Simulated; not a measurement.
Start of a relaxation of a one-dimensional Ag body, 16 atoms a period:

```
CELL_PARAMETERS angstrom
     20.50000     0.00000     0.00000
      0.00000    21.00000     0.00000
      0.00000     0.00000     2.89207
ATOMIC_POSITIONS crystal
  Ag 0.47667 0.50000 0.00000
  Ag 0.51442 0.61343 0.50000
  Ag 0.55218 0.72686 0.00000
  Ag 0.59884 0.50000 0.50000
  Ag 0.63660 0.61343 0.00000
  Ag 0.72102 0.50000 0.00000
  Ag 0.37782 0.57010 0.50000
  Ag 0.27898 0.64021 0.00000
  Ag 0.41558 0.68353 0.00000
  Ag 0.37782 0.42990 0.50000
  Ag 0.27898 0.35979 0.00000
  Ag 0.27898 0.50000 0.00000
  Ag 0.51442 0.38657 0.50000
  Ag 0.55218 0.27314 0.00000
  Ag 0.41558 0.31647 0.00000
  Ag 0.63660 0.38657 0.00000
```

These are PBE (plane waves to 420 eV, PAW) values and carry that method's errors. Mesh 1×1×22. No spin polarisation. Isolated but for its images some 11 Å away. A hypothetical model. Values not marked SOC lack spin–orbit coupling. Fermi–Dirac width 0.05 eV. Atoms and the period are free.

What does it relax into, and how much energy is released?

The free energy falls by 0.077 eV a period.

```
CELL_PARAMETERS angstrom
     20.50000     0.00000     0.00000
      0.00000    21.00000     0.00000
      0.00000     0.00000     2.89680
ATOMIC_POSITIONS crystal
  Ag 0.47667 0.50000 0.00000
  Ag 0.51427 0.61299 0.50000
  Ag 0.55074 0.72256 0.00000
  Ag 0.59837 0.50000 0.50000
  Ag 0.63755 0.61411 0.00000
  Ag 0.71639 0.50000 0.00000
  Ag 0.37821 0.56983 0.50000
  Ag 0.28273 0.63755 0.00000
  Ag 0.41521 0.68463 0.00000
  Ag 0.37821 0.43017 0.50000
  Ag 0.28273 0.36245 0.00000
  Ag 0.27780 0.50000 0.00000
  Ag 0.51427 0.38701 0.50000
  Ag 0.55074 0.27744 0.00000
  Ag 0.41521 0.31537 0.00000
  Ag 0.63755 0.38589 0.00000
```
